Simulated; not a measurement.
## TiAl, response to strain

Consider TiAl (space group P4/mmm, No. 123; a = 2.8241 Å, c = 4.0748 Å; relaxed with 0.1 eV smearing). Axes: x, y, z lie along a, b, c of the conventional cell.

Strains are applied to the cell and any free atomic positions relax.

Calculations: DFT with PBE, PAW potentials and a 420 eV plane-wave cutoff, no SOC.

Notes on the quantities. pressure: mean of the normal stresses, compression positive; energy relative to the base: free energy F.

```json
[
 {"case": "base", "pressure": "0.0 GPa", "volume per atom": "16.25 Å³", "energy relative to the base": "0 meV/atom"},
 {"case": "uniaxial strain ε_xx = −2.50 %", "pressure": "3.0 GPa", "volume per atom": "15.84 Å³", "energy relative to the base": "+6.6 meV/atom"},
 {"case": "uniaxial strain ε_xx = −2.00 %", "pressure": "2.4 GPa", "volume per atom": "15.92 Å³", "energy relative to the base": "+4.2 meV/atom"},
 {"case": "uniaxial strain ε_xx = −1.50 %", "pressure": "1.8 GPa", "volume per atom": "16.01 Å³", "energy relative to the base": "+2.3 meV/atom"},
 {"case": "uniaxial strain ε_xx = −1.00 %", "pressure": "1.2 GPa", "volume per atom": "16.09 Å³", "energy relative to the base": "+1.0 meV/atom"},
 {"case": "uniaxial strain ε_xx = +0.50 %", "pressure": "-0.6 GPa", "volume per atom": "16.33 Å³", "energy relative to the base": "+0.3 meV/atom"},
 {"case": "uniaxial strain ε_xx = +1.50 %", "pressure": "-1.6 GPa", "volume per atom": "16.49 Å³", "energy relative to the base": "+2.2 meV/atom"},
 {"case": "uniaxial strain ε_xx = +2.00 %", "pressure": "-2.1 GPa", "volume per atom": "16.57 Å³", "energy relative to the base": "+3.8 meV/atom"},
 {"case": "uniaxial strain ε_xx = +2.50 %", "pressure": "-2.6 GPa", "volume per atom": "16.66 Å³", "energy relative to the base": "+5.9 meV/atom"},
 {"case": "uniaxial strain ε_xx = +3.00 %", "pressure": "-3.1 GPa", "volume per atom": "16.74 Å³", "energy relative to the base": "+8.4 meV/atom"}
]
```

No phonon test of stability was made. The final runs are not spin-polarised.
